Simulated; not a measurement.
System: interstitial O in monoclinic ZrO2 (charge state -2). The step: a concerted move, in which O travels most; the atom moves 1.12 Å along (-0.09, -0.14, -0.14) of the unit cell; the moving atom starts with neighbours O at 2.37, O at 2.42, O at 2.62, O at 2.65, 2 O at 2.67; Zr at 2.09, Zr at 2.15, Zr at 2.17 Å and ends with O at 2.37, O at 2.41, O at 2.54, O at 2.62, O at 2.64; Zr at 2.08, Zr at 2.14, Zr at 2.19 Å. DFT values are from the program (plane-wave PAW, 420 eV unless said) in a cell of 96 host sites, spin-restricted, static, with no finite-size correction. The charge state is imposed; whether it is stable for some Fermi level was not computed. Sites that were not tried may lie lower. For the PBE band: the saddle point's order was not checked.

```
Level                                                              Forward barrier (eV)  Cost of the band or of the saddle's single point
-----------------------------------------------------------------  --------------------  ------------------------------------------------
CHGNet universal potential (has no charge state), its own band                     0.15                                                 -
PBE, the Γ point alone, band relaxed                                               0.22                      very roughly 21 core-minutes
PBE, a 2×2×2 k-point mesh shifted by half a step, same geometries                  0.22                       very roughly 7 core-minutes
r2SCAN at 500 eV, the Γ point alone, same geometries                                  ?                     very roughly 120 core-seconds
```

Q: What belongs in the gaps?

A: 
- r2SCAN at 500 eV, the Γ point alone, same geometries, Forward barrier (eV): 0.23

The program is an electronic-structure code.
